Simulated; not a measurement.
Cell of (ZnSe)6/(CdSe)4 wurtzite (10-10) superlattice on CdSe (ZnSe held in this type, which need not be the stable form), with its geometry taken from a PBE run:

```
CELL_PARAMETERS angstrom
      4.38321     0.00000     0.00000
      0.00000     7.15444     0.00000
      0.00000     0.00000    35.09655
ATOMIC_POSITIONS crystal
  Zn 0.00000 0.00291 0.99892
  Se 0.00000 0.36436 0.00303
  Zn 0.50000 0.49590 0.03154
  Se 0.50000 0.86538 0.02705
  Zn 0.50000 0.99558 0.09288
  Se 0.50000 0.36557 0.09720
  Zn 0.00000 0.49624 0.12602
  Se 0.00000 0.86605 0.12203
  Zn 0.00000 0.99685 0.18777
  Se 0.00000 0.36656 0.19176
  Zn 0.50000 0.49700 0.22066
  Se 0.50000 0.86675 0.21676
  Zn 0.50000 0.99700 0.28251
  Se 0.50000 0.36675 0.28641
  Zn 0.00000 0.49685 0.31540
  Se 0.00000 0.86656 0.31141
  Zn 0.00000 0.99624 0.37715
  Se 0.00000 0.36605 0.38114
  Zn 0.50000 0.49558 0.41029
  Se 0.50000 0.86557 0.40597
  Zn 0.50000 0.99590 0.47163
  Se 0.50000 0.36538 0.47613
  Zn 0.00000 0.50291 0.50425
  Se 0.00000 0.86436 0.50014
  Cd 0.00000 0.00611 0.57100
  Se 0.00000 0.38555 0.57082
  Cd 0.50000 0.51055 0.60692
  Se 0.50000 0.88648 0.60778
  Cd 0.50000 0.01025 0.67987
  Se 0.50000 0.38608 0.67909
  Cd 0.00000 0.51002 0.71520
  Se 0.00000 0.88582 0.71584
  Cd 0.00000 0.01002 0.78797
  Se 0.00000 0.38582 0.78734
  Cd 0.50000 0.51025 0.82330
  Se 0.50000 0.88608 0.82408
  Cd 0.50000 0.01055 0.89625
  Se 0.50000 0.38648 0.89539
  Cd 0.00000 0.50611 0.93217
  Se 0.00000 0.88555 0.93235
```

All values below come from HSE06 (plane waves to 420 eV, PAW). Spin–orbit coupling is left out. Its k-point mesh 4×3×1, Fermi–Dirac width 0.01 eV. HSE06 ran on meshes of its own (4×3×1); its edges and gaps are taken over the mesh and over extra points off it, mostly where PBE has its edges.

Question: Give the plane-averaged electrostatic potential energy of an electron along the normal (the smooth PAW potential), about its mean over the cell.

Answer: (z (Å), V (eV)): (0.000, -1.97); (0.439, -3.49); (0.731, -3.25); (1.170, -1.52); (1.609, 0.89); (1.901, 3.17); (2.340, 3.78); (2.778, 0.73); (3.071, -0.96); (3.510, -2.66); (3.948, -3.36); (4.387, -1.86); (4.680, -0.66); (5.118, 2.40); (5.557, 4.00); (5.849, 2.75); (6.288, -0.43); (6.727, -2.24); (7.019, -3.30); (7.458, -2.85); (7.897, -1.15); (8.189, 0.43); (8.628, 3.62); (9.067, 3.45); (9.359, 1.25); (9.798, -1.29); (10.236, -2.98); (10.675, -3.21); (10.968, -2.11); (11.406, -0.24); (11.845, 3.00); (12.138, 4.02); (12.576, 2.11); (13.015, -0.83); (13.307, -1.99); (13.746, -3.41); (14.185, -2.52); (14.477, -1.42); (14.916, 0.99); (15.355, 3.88); (15.647, 3.73); (16.086, 0.63); (16.525, -1.66); (16.817, -2.85); (17.256, -3.44); (17.695, -1.83); (18.133, 0.36); (18.426, 2.67); (18.864, 4.05); (19.303, 1.79); (19.596, 0.03); (20.034, -1.34); (20.473, -2.40); (20.765, -2.76); (21.204, -1.54); (21.643, -0.41); (21.935, 1.02); (22.374, 3.88); (22.813, 3.80); (23.105, 1.88); (23.544, -0.50); (23.983, -1.62); (24.275, -2.48); (24.714, -2.37); (25.153, -1.27); (25.591, 0.23); (25.884, 2.10); (26.322, 4.19); (26.761, 2.93); (27.054, 0.83); (27.492, -0.99); (27.931, -1.98); (28.223, -2.89); (28.662, -1.87); (29.101, -0.87); (29.393, 0.26); (29.832, 3.21); (30.271, 4.15); (30.563, 2.89); (31.002, 0.05); (31.441, -1.33); (31.879, -2.43); (32.172, -2.74); (32.611, -1.54); (33.049, -0.43); (33.342, 1.02); (33.780, 3.82); (34.219, 3.43); (34.512, 1.19); (34.950, -1.38)
